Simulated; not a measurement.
rock salt BaS, (001) cell, on its own PBE lattice.

```
CELL_PARAMETERS angstrom
      4.54567     0.00000     0.00000
      0.00000     4.54567     0.00000
      0.00000     0.00000     6.42861
ATOMIC_POSITIONS crystal
  Ba 0.00000 0.00000 0.00000
  S  0.50000 0.50000 0.00000
  Ba 0.50000 0.50000 0.50000
  S  0.00000 0.00000 0.50000
```

Values marked by level come from PBE (plane waves to 420 eV, PAW); r2SCAN (plane waves to 500 eV, PAW); PBE with spin-orbit coupling (plane waves to 420 eV, PAW); HSE06 (plane waves to 420 eV, PAW); HSE06 with spin-orbit coupling (plane waves to 420 eV, PAW). Geometries and values that name no level are of the first. Values not marked SOC have no spin–orbit coupling; PBE gaps are too small against experiment. Its k-point mesh 7×7×5, Fermi–Dirac width 0.01 eV. HSE06 ran on meshes of its own (5×5×3, 4×4×3); its edges and gaps are taken over the mesh and over extra points off it, mostly where PBE has its edges.

All levels ran on one geometry.

```csv
level,mesh,gap (eV),valence edge over the mean potential (eV),conduction edge (eV)
PBE,7×7×5,2.23,1.87,4.10
r2SCAN,7×7×5,2.58,1.63,4.21
HSE06,5×5×3,…,…,…
PBE+SOC,7×7×5,2.19,1.91,4.10
HSE06+SOC,4×4×3,…,…,…
```

Problem. Fill in the missing entries.

Solution. 
- HSE06, gap (eV): 3.14
- HSE06, valence edge over the mean potential (eV): 1.22
- HSE06, conduction edge (eV): 4.36
- HSE06+SOC, gap (eV): 3.09
- HSE06+SOC, valence edge over the mean potential (eV): 1.27
- HSE06+SOC, conduction edge (eV): 4.36
